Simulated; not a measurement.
**Response to strain in Pd**

The reference is Pd in the fcc (Cu type) structure (space group Fm-3m, No. 225).

```yaml
crystal:
  lattice:
    - [0.00000, 1.97138, 1.97138]
    - [1.97138, 0.00000, 1.97138]
    - [1.97138, 1.97138, 0.00000]
  atoms:
    - { symbol: Pd, position: [0.00000, 0.00000, 0.00000] }
```

Cartesian axes are those of the cell as printed.

Strains are applied to the cell and any free atomic positions relax; under biaxial strain the out-of-plane vector relaxes too.

All numbers come from plane-wave PAW DFT at the PBE level (unnamed code 420 eV), without spin-orbit coupling.

Notes on the quantities. pressure: mean of the normal stresses, compression positive.

```tsv
change	space group	pressure	volume per atom
base	Fm-3m (No. 225)	0.0 GPa	15.32 Å³
biaxial strain −0.37 %, plane normal [001], relaxed out of plane	I4/mmm (No. 139)	?	?
isotropic strain +3.97 %	Fm-3m (No. 225)	-14.1 GPa	17.22 Å³
uniaxial strain ε_xx = −3.45 %	I4/mmm (No. 139)	6.6 GPa	14.79 Å³
uniaxial strain ε_xx = −2.45 %	I4/mmm (No. 139)	4.5 GPa	14.95 Å³
uniaxial strain ε_xx = −0.25 %	I4/mmm (No. 139)	0.4 GPa	15.28 Å³
uniaxial strain ε_yy = +2.94 %	I4/mmm (No. 139)	-4.4 GPa	15.77 Å³
uniaxial strain ε_zz = −0.66 %	I4/mmm (No. 139)	1.1 GPa	15.22 Å³
uniaxial strain ε_zz = +1.82 %	I4/mmm (No. 139)	-2.9 GPa	15.60 Å³
tensor shear ε_yz = −0.94 %	Immm (No. 71)	0.1 GPa	15.32 Å³
```

Question: Some entries are withheld; estimate them.

Answer: 
- biaxial strain −0.37 %, plane normal [001], relaxed out of plane, pressure: 0.3 GPa
- biaxial strain −0.37 %, plane normal [001], relaxed out of plane, volume per atom: 15.29 Å³

Without a gap, meshes like the base's 20×20×20 leave anisotropic stresses uncertain by several tenths of a GPa, and small strain energies with them. Whether these cells are dynamically stable was not tested. All final runs are without spin polarisation. Pd lies near a magnetic instability that expansion can trigger; it was not tested.
